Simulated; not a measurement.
How far PBE and r2SCAN part for Li, x(K) = 0.5, 4 atoms, Cmme

The parent structure is Li in the bcc (W type) structure (space group Im-3m, No. 229; a = 3.435 Å).

(Cell as relaxed with PBE.)

Levels (PAW, earlier PAW set): PBE (420 eV, without spin-orbit coupling); r2SCAN (500 eV, no spin-orbit coupling).

Each level relaxes its own structure.

```csv
base,PBE,r2SCAN
volume per atom,20.26 Å³,21.00 Å³
lattice parameter a,6.491 bohr,6.569 bohr
band gap,zero,zero
```

One thing is altered: K replaces 50.0 % of the Li, ordered in a cell of 4 atoms (starting symmetry Cmme) and fully relaxed.

| quantity | PBE | r2SCAN |
|---|---|---|
| band gap | zero | zero |
| space group | P4/nmm (No. 129) | P4/nmm (No. 129) |
| shortest interatomic distance | 5.884 bohr | 5.951 bohr |

PBE's shortest interatomic distance lies 0.067 bohr below r2SCAN's (1.1 %); the two agree on the band gap and space group. Neither level is exact; r2SCAN is the comparison here, not a measurement.

Each cell is one ordered arrangement of few atoms, which overstates ordering effects compared with a random alloy. No phonon test of stability was made. Under x(K) = 0.5, 4 atoms, Cmme and x(K) = 0.5, 4 atoms, Cmme the cell changed shape so far that it is another structure.
